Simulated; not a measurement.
The reference is CuI in the wurtzite structure (space group P6_3mc, No. 186; a = 4.1870 Å, c = 6.8978 Å).

Structures relaxed with PBEsol (PAW; 420 eV plane waves; spin-orbit coupling left out).

Base:

Simulated powder pattern, Cu Kα1, λ = 1.54056 Å (kinematic, ideal powder, no thermal factors, no anomalous dispersion; the 14 strongest lines at most, above 2 %, up to 2θ = 90°):

| 2θ (°) | I/Imax (%) | hkl |
|---|---|---|
| 24.53 | 100 | (100) |
| 25.81 | 62 | (002) |
| 27.77 | 97 | (101) |
| 35.91 | 39 | (102) |
| 43.18 | 86 | (110) |
| 46.74 | 90 | (103) |
| 50.28 | 14 | (200) |
| 50.99 | 55 | (112) |
| 52.12 | 17 | (201) |
| 65.51 | 32 | (203) |
| 69.92 | 14 | (211) |
| 73.37 | 22 | (105) |
| 79.18 | 14 | (300) |
| 81.73 | 34 | (213) |

After one change:

Simulated powder pattern, Cu Kα1, λ = 1.54056 Å (kinematic, ideal powder, no thermal factors, no anomalous dispersion; the 14 strongest lines at most, above 2 %, up to 2θ = 90°):

```
2θ (°)  I/Imax (%)
------  ----------
24.58          100
25.86           62
27.83           97
35.98           39
43.27           86
46.84           90
50.40           14
51.10           55
52.23           17
65.66           32
70.09           14
73.53           22
79.38           14
81.94           34
```

Problem. Which of these changes matches the shifts?
A. pressure 0.7 GPa
B. pressure 0.3 GPa
C. pressure 10 GPa
D. pressure 7.5 GPa

Solution. B, pressure 0.3 GPa. Its volume per atom is 26.02 Å³ against 26.18 Å³, and its space group is P6_3mc (No. 186).

Load acts through the strain it causes; cell and atoms are relaxed under it. Stability against distortions was not tested. Tetrahedral semiconductors of this kind turn to denser phases somewhere between about 1 and 50 GPa; those were not computed, so compressed cells here can lie past the real transition. The final runs are not spin-polarised. This is not the structure that CuI has at room temperature and ambient pressure.
